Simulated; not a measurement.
BeSe under load (space group I-4m2), r2SCAN with spin-orbit coupling, rigid bands. Condition of this run: biaxial stress xx = yy = 2 GPa (compression positive) (the target of the relaxation). Band gap 2.85 eV, N_c = 1.31e19 cm⁻³ and N_v = 9.41e18 cm⁻³ at 300 K, conductivity masses along y (a = (0.00, 2.55, 2.61) Å; b = (2.55, 0.00, 2.61) Å; c = (2.55, 2.55, 0.00) Å) of 0.414 mₑ (electrons) and 0.539 mₑ (holes). Take k_BT = 0.02585 eV.

Find the intrinsic carrier density and the intrinsic Fermi level.

n_i = √(N_c N_v) exp(−E_g/2k_BT) = 1.11e19 × exp(−55.12) = 1.3e-5 cm⁻³. The level lies (k_BT/2) ln(N_v/N_c) = -4 meV from mid-gap (positive towards the conduction band). Each 0.1 eV added to the gap lowers n_i by a factor of 6.9.

What thermal injection velocity √(2k_BT/πm) limits a ballistic channel along the direction named?

8.36e6 cm/s for electrons and 7.33e6 cm/s for holes, a ratio of √(m_h/m_e) = 1.14, for dilute carriers.

A film of it is 3 nm thick, with its normal along the direction named. Estimate the confinement energies in an infinite well.

ħ²π²/(2m t²) = 0.376 eV·nm²/(m/mₑ × t²) gives 101 meV for electrons and 77.5 meV for holes, so the gap would widen to about 3.03 eV. Finite barriers and nonparabolic bands lower this, and with several valleys or bands the heaviest mass along the normal sets the lowest level, not this average.

Rigid bands with the computed gap; masses take one relaxation time for all states.
